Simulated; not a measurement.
# Thickness series in LiH

Base system: LiH in the rock salt structure (space group Fm-3m, No. 225; a = 4.0071 Å). Axes: x, y, z lie along the cube axes.

Free-standing slabs (2 atom(s) a layer) normal to the z axis with 15 Å of vacuum; in-plane cell held at bulk.

Computed with plane-wave PAW DFT at the PBE level (unnamed code 420 eV), without spin-orbit coupling.

Candidates:
(a) 2 layers
(b) 5 layers
(c) 6 layers
(d) 4 layers
(e) 1 layer

For the base:

- Smallest direct gap = 2.98 eV

### Question
Order them by smallest direct gap, highest first.

### Answer
(e) 1 layer (4.78 eV), (a) 2 layers (3.75 eV), (d) 4 layers (2.95 eV), (b) 5 layers (2.81 eV), (c) 6 layers (2.73 eV)

Whether these cells are dynamically stable was not tested.
